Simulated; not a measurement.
**By hand: energy of one form of ZrCl4 over another**

Subject: the energy of one form of ZrCl4 over another. The value is E(A) − E(B), in meV per atom.

A: ZrCl4 (P2/c), 10 atoms in the cell.
```yaml
crystal:
  lattice:
    - [-1.96502, 0.00000, 5.89612]
    - [6.34858, 0.00000, -0.01733]
    - [0.00000, 7.44890, 0.00000]
  atoms:
    - { symbol: Zr, position: [0.75000, 0.00000, 0.83400] }
    - { symbol: Zr, position: [0.25000, 0.00000, 0.16600] }
    - { symbol: Cl, position: [0.01859, 0.74379, 0.36467] }
    - { symbol: Cl, position: [0.98141, 0.25621, 0.63533] }
    - { symbol: Cl, position: [0.48141, 0.25621, 0.36467] }
    - { symbol: Cl, position: [0.51859, 0.74379, 0.63533] }
    - { symbol: Cl, position: [0.49618, 0.22876, 0.89272] }
    - { symbol: Cl, position: [0.50382, 0.77124, 0.10728] }
    - { symbol: Cl, position: [0.00382, 0.77124, 0.89272] }
    - { symbol: Cl, position: [0.99618, 0.22876, 0.10728] }
```

B: ZrCl4 (P2₁/c), 20 atoms in the cell; this is a structure built by hand that this text hasn't matched to a measured one.
```
CELL_PARAMETERS angstrom
      0.00000     6.35230     0.00000
     -3.01094     0.00000     9.87549
      9.94607     0.00000    -0.95499
ATOMIC_POSITIONS crystal
  Zr 0.40822 0.56473 0.21037
  Zr 0.59178 0.43527 0.78963
  Zr 0.90822 0.93527 0.78963
  Zr 0.09178 0.06473 0.21037
  Cl 0.44886 0.78081 0.40131
  Cl 0.55114 0.21919 0.59869
  Cl 0.94886 0.71919 0.59869
  Cl 0.05114 0.28081 0.40131
  Cl 0.45647 0.04236 0.20001
  Cl 0.54353 0.95764 0.79999
  Cl 0.95647 0.45764 0.79999
  Cl 0.04353 0.54236 0.20001
  Cl 0.92874 0.16102 0.04089
  Cl 0.07126 0.83898 0.95911
  Cl 0.42874 0.33898 0.95911
  Cl 0.57126 0.66102 0.04089
  Cl 0.93925 0.91895 0.31197
  Cl 0.06075 0.08105 0.68803
  Cl 0.43925 0.58105 0.68803
  Cl 0.56075 0.41895 0.31197
```

Setting: static, neutral cells (PAW) whose structures rest at the PBE+D3(BJ) level. The program runs with its default PAW set. Other levels take these structures. The lattices are those relaxed with PBE+D3(BJ), so at other levels the solids can be strained, which adds to the spread. Larger cells are relaxed from a start prepared with the learned potential CHGNet, on a coarser mesh till forces fall under 0.03 eV/Å, which some starts already meet.

Total energies of the cells in eV, at zero smearing width. They compare only within one column; the weights balance every element.

```csv
cell,atoms,weight,PBE+D3(BJ),LDA
A: ZrCl4 (P2/c),10,+2,-17023.75435,-16525.04155
B: ZrCl4 (P2₁/c),20,−1,-34046.14454,-33048.26209
```

PBE+D3(BJ): 2 × (-17023.75435) − (-34046.14454) = -1.364 eV; dividing by 20 atoms gives -68 meV/atom.

LDA: 2 × (-16525.04155) − (-33048.26209) = -1.821 eV; dividing by 20 atoms gives -91 meV/atom.

What follows from the PBE+D3(BJ) value: Against the thermal energy at 300 K, k_BT = 25.9 meV, the difference of 68.2 meV per atom is 2.6 k_BT. To turn the order at 1000 K, where k_BT = 86.2 meV, the higher one would need 0.79 k_B per atom more entropy.
